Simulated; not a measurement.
# Several settings converged on a (100) slab of CdS (cut from a parent of space group no. 186; 12 atoms in the cell)

```
CELL_PARAMETERS angstrom
      4.15242     0.00000     0.00000
      0.00000     6.74016     0.00000
      0.00000     0.00000    23.58960
ATOMIC_POSITIONS crystal
  Cd 0.00000 0.00000 0.39837
  Cd 0.00000 0.50000 0.29674
  S  0.00000 0.37700 0.39837
  S  0.00000 0.87700 0.29674
  Cd 0.50000 0.00000 0.55081
  Cd 0.50000 0.50000 0.44919
  S  0.50000 0.37700 0.55081
  S  0.50000 0.87700 0.44919
  Cd 0.00000 0.00000 0.70326
  Cd 0.00000 0.50000 0.60163
  S  0.00000 0.37700 0.70326
  S  0.00000 0.87700 0.60163
```

Base method: PBEsol, default PAW files made with PBE (plane waves).

Base settings: basis.ecutwfc = 30.9 Ry; kpoints.mp_grid.grid = 3 2 1; hamiltonian.xc = pbesol; hamiltonian.pseudopotentials = {kind: paw} (the program's default PAW files); scf.occupations.method = fermi_dirac; scf.occupations.width = 0.0015 Ry.

The count of work is k-points × plane waves × bands × iterations; it is no time. Core times come from one kind of shared machine, to one figure; runs under 30 s give none.

**The vacuum**

The mesh stays at the base's, so the ladder's end is converged at best in this setting alone.

Only quantities that move along the ladder and can be compared are tabulated.

| vacuum between outermost atoms (Å) | free energy less the last step's (meV/atom) | largest difference of a force vector from the last step's (eV/Å) | count of work / last |
|---|---|---|---|
| 3.0 | -145.30 | 1.461 | 0.32 |
| 4.0 | -34.54 | 0.366 | 0.34 |
| 5.0 | -9.09 | 0.069 | 0.37 |
| 6.0 | -3.14 | 0.019 | 0.39 |
| 7.0 | -1.19 | 0.007 | 0.42 |
| 8.0 | -0.46 | 0.003 | 0.45 |
| 10.0 | -0.07 | 0.001 | 0.50 |
| 12.0 | -0.02 | 0.000 | 0.55 |
| 14.0 | -0.01 | 0.000 | 0.60 |
| 17.0 | 0.00 | 0.000 | 0.67 |
| 20.0 | -0.01 | 0.000 | 0.75 |
| 25.0 | 0.00 | 0.000 | 0.87 |
| 30.0 | 0.00 | 0.000 | 1.0 |

Smallest vacuum between outermost atoms (Å) that holds the free energy within 2 meV/atom of the last step, with all finer ones: 7.0, at 0.42 of the last step's count of work; the step before is off by 3.1 meV/atom.

Smallest vacuum between outermost atoms (Å) that holds the forces within 0.005 eV/Å of the last step, with all finer ones: 8.0, at 0.45 of the last step's count of work; the step before is off by 0.007 eV/Å.

**The k-point mesh**

Only quantities that move along the ladder and can be compared are tabulated.

| kpoints.mp_grid.grid | free energy less the last step's (meV/atom) | largest difference of a force vector from the last step's (eV/Å) | count of work / last | core time / last (rough) |
|---|---|---|---|---|
| 2 1 1 | 7.90 | 0.320 | 0.033 | – |
| 2 2 1 | 52.30 | 0.242 | 0.057 | – |
| 3 2 1 | 3.69 | 0.096 | 0.047 | – |
| 4 3 1 | 0.59 | 0.022 | 0.064 | 0.08 |
| 5 3 1 | -0.44 | 0.013 | 0.064 | 0.07 |
| 6 4 1 | 0.15 | 0.005 | 0.13 | 0.06 |
| 7 4 1 | -0.04 | 0.007 | 0.13 | 0.1 |
| 8 5 1 | 0.00 | 0.019 | 0.16 | 0.1 |
| 9 6 1 | -0.16 | 0.011 | 0.21 | 0.2 |
| 11 7 1 | -0.11 | 0.002 | 0.26 | 0.2 |
| 13 8 1 | -0.04 | 0.001 | 0.37 | 0.4 |
| 15 9 1 | 0.01 | 0.001 | 0.43 | 0.5 |
| 17 11 1 | -0.01 | 0.002 | 0.57 | 0.6 |
| 20 13 1 | 0.00 | 0.000 | 1.0 | 1 |

Coarsest kpoints.mp_grid.grid that holds the free energy within 5 meV/atom of the last step, with all finer ones: 3 2 1, at 0.047 of the last step's count of work; the step before is off by 52 meV/atom.

**The plane-wave cutoff**

The mesh stays at the base's, so the ladder's end is converged at best in this setting alone.

Only quantities that move along the ladder and can be compared are tabulated.

| basis.ecutwfc | free energy less the last step's (meV/atom) | largest difference of a force vector from the last step's (eV/Å) | count of work / last |
|---|---|---|---|
| 15.4 Ry | 4571.73 | 0.065 | 0.15 |
| 18.4 Ry | 813.28 | 0.052 | 0.18 |
| 21.7 Ry | 90.19 | 0.011 | 0.21 |
| 26.1 Ry | 2.86 | 0.001 | 0.28 |
| 30.9 Ry | 1.06 | 0.000 | 0.35 |
| 37.1 Ry | 0.32 | 0.000 | 0.47 |
| 46.3 Ry | 0.09 | 0.000 | 0.65 |
| 61.7 Ry | 0.00 | 0.000 | 1.0 |

Coarsest basis.ecutwfc that holds the free energy within 2 meV/atom of the last step, with all finer ones: 30.9 Ry, at 0.35 of the last step's count of work; the step before is off by 2.9 meV/atom.

Coarsest basis.ecutwfc that holds the forces within 0.02 eV/Å of the last step, with all finer ones: 21.7 Ry, at 0.21 of the last step's count of work; the step before is off by 0.052 eV/Å.

On the base run: the starting cell has typed, rounded lattice constants, without a prior relaxation at this level. The slab is cut from that crystal, and its faces are unrelaxed. The cut isn't the usual (100) termination, which breaks one bond per surface atom: here each outermost atom has lost two of its four bonds, so the missing gap below says nothing of the usual face or of bulk CdS, a semiconductor. Its lattice was rescaled by up to half a per cent. Spin polarisation is off, though cut faces can carry moments; the slab shows no gap. In the base run, forces exceed 1 eV/Å. Without a gap this mesh is coarse (it stands for a supercell whose shortest in-plane vector is 12 Å).

Left out of this page: 1 run of the series outside the window shown, repeating another row's setting, or not comparable.

Keys are those of the program.
